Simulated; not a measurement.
Consider BeSe in the zinc blende structure (space group F-43m, No. 216; a = 5.1289 Å). Axes: x, y, z lie along the cube axes.

Calculations: plane-wave PAW DFT at the PBEsol level (unnamed code 420 eV), scalar-relativistic without spin-orbit coupling.

Before the change:

Valence-band top at Γ: 0.00, 0.00, 0.00 eV
Band gap: 2.47 eV

One thing is altered: tensor shear ε_xy = +0.29 % (engineering shear γ = 0.0058), atoms relaxed at fixed cell.

Problem. What happens to the valence-band top at Γ?

Solution. The valence-band top at Γ (three highest levels, from the VBM) becomes 0.00, -0.02, -0.05 eV (base: 0.00, 0.00, 0.00 eV).

Problem. What happens to the stress?

Solution. The stress (xx, yy, zz, yz, xz, xy; compression positive) is (0.00, 0.00, 0.00, 0.00, 0.00, -0.39) GPa.

Problem. How does this affect the band gap?

Solution. The band gap shrinks by 0.025 eV to 2.44 eV.

The cells carry an imposed strain or load. No phonon test of stability was made.
